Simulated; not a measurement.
Start of a relaxation of Y-slab on PtS2 (a run towards one local minimum of the spacing) (PtS2 octahedral (1T); facing atoms over hollows or bridges; layers strained to one cell):

```xyz
7
Lattice="3.5413 0.0000 0.0000 -1.7707 3.0669 0.0000 0.0000 0.0000 31.7900" Properties=species:S:1:pos:R:3 pbc="T T T"
S      1.7707     1.0223     9.0000
Pt     0.0000     0.0000    10.2300
S      0.0000     2.0446    11.4600
Y      1.7707     1.0223    14.3600
Y      0.0000     2.0446    17.1700
Y      1.7707     1.0223    19.9800
Y      0.0000     2.0446    22.7900
```

Calculation: PBE+D3(BJ) (plane waves to 420 eV, PAW). No spin–orbit coupling. Its k-point mesh 15×15×1, Fermi–Dirac width 0.05 eV. A dipole correction is on.

Held fixed: the whole cell; x and y of atoms 6, 7 are held; free forces relaxed under 0.012 eV/Å.

**Question.** What does it relax into, and how much energy is released?

**Answer.** The energy falls by 0.558 eV, and the end has space group P3m1, which the start had and the run cannot lower; the largest move of an atom within the cell is 0.571 Å (S3).

```xyz
7
Lattice="3.5413 0.0000 0.0000 -1.7707 3.0669 0.0000 0.0000 0.0000 31.7900" Properties=species:S:1:pos:R:3 pbc="T T T"
S      1.7707     1.0223     9.3867
Pt     0.0000     0.0000    10.6408
S      0.0000     2.0446    12.0310
Y      1.7707     1.0223    14.0030
Y      0.0000     2.0446    16.8097
Y      1.7707     1.0223    19.6624
Y      0.0000     2.0446    22.4563
```
